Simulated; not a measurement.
AlAs (model structure, within 0.1 Å of P6₃/mmc, No. 194, 8 atoms in the cell): equilibrium volume per atom by level of theory

No measured value is used here.

Question: Put these levels in order of the equilibrium volume per atom that they give for AlAs (model structure, within 0.1 Å of P6₃/mmc, No. 194, 8 atoms in the cell), smallest first: PBE, PBE-D3(BJ), PBEsol.

Answer: PBE-D3(BJ) (17.81 Å³/atom), PBEsol (18.00 Å³/atom), PBE (18.56 Å³/atom)

The program's density-functional and Hartree–Fock values are scalar-relativistic unless marked +SOC, with PAW data made under PBE.

A model structure was made by putting elements into a prototype or built by hand; it is no filed structure, need not be a known phase, and can be a saddle point held by its symmetry.
